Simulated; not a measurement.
**A computed series for BeTe: response to strain**

Start from BeTe in the zinc blende structure (space group F-43m, No. 216; a = 5.657 Å). Axes: x, y, z lie along the cube axes.

Strains are applied to the cell and any free atomic positions relax; under biaxial strain the out-of-plane vector relaxes too.

Computed with r2SCAN, spin-orbit coupling left out.

Notes on the quantities. energy relative to the base: free energy F.

```csv
change,energy relative to the base,electron mass,space group,gap character,smallest direct gap
base,0 meV/atom,"2.1 mₑ along k, 0.25 mₑ across (at X)",F-43m (No. 216),"indirect, Γ → X",4.04 eV
"biaxial strain −4.29 %, plane normal [001], relaxed out of plane",+32 meV/atom,"1.7 mₑ along k, 0.25 mₑ across (at X)",I-4m2 (No. 119),"indirect, Γ → X",3.80 eV
"biaxial strain −2.42 %, plane normal [001], relaxed out of plane",+9.7 meV/atom,"1.9 mₑ along k, 0.25 mₑ across (at X)",I-4m2 (No. 119),"indirect, Γ → X",3.91 eV
"biaxial strain −1.04 %, plane normal [001], relaxed out of plane",+1.7 meV/atom,"2.0 mₑ along k, 0.25 mₑ across (at X)",I-4m2 (No. 119),"indirect, Γ → X",3.98 eV
"biaxial strain +0.94 %, plane normal [001], relaxed out of plane",+1.3 meV/atom,"2.3 mₑ along k, 0.26 mₑ across (at X)",I-4m2 (No. 119),"indirect, Γ → M",3.97 eV
isotropic strain +0.41 %,+0.6 meV/atom,"2.1 mₑ along k, 0.25 mₑ across (at X)",F-43m (No. 216),"indirect, Γ → X",4.05 eV
isotropic strain +1.44 %,+7.5 meV/atom,"2.4 mₑ along k, 0.26 mₑ across (at X)",F-43m (No. 216),"indirect, Γ → X",4.06 eV
uniaxial strain ε_xx = +5.09 %,+18 meV/atom,"2.9 mₑ along k, 0.27 mₑ across (at X)",I-4m2 (No. 119),"indirect, Γ → X",3.90 eV
uniaxial strain ε_yy = −2.26 %,+3.7 meV/atom,"2.0 mₑ along k, 0.25 mₑ across (at X)",I-4m2 (No. 119),"indirect, Γ → M",3.91 eV
tensor shear ε_yz = −3.37 %,+17 meV/atom,–,Imm2 (No. 44),"indirect, Γ → X",3.37 eV
```

With Te present, leaving out spin-orbit coupling can change the band edges. Effective masses come from finite differences of ±0.01 Å⁻¹. Along k means along the line from Γ to the band edge. No phonon test of stability was made. Labels under gap character are those of the standard path for the cell's own space group. The X beside the masses is the cubic cell's name for the band edge; in the tetragonal cells, the cubic X point along the fourfold (−4) axis is called M.
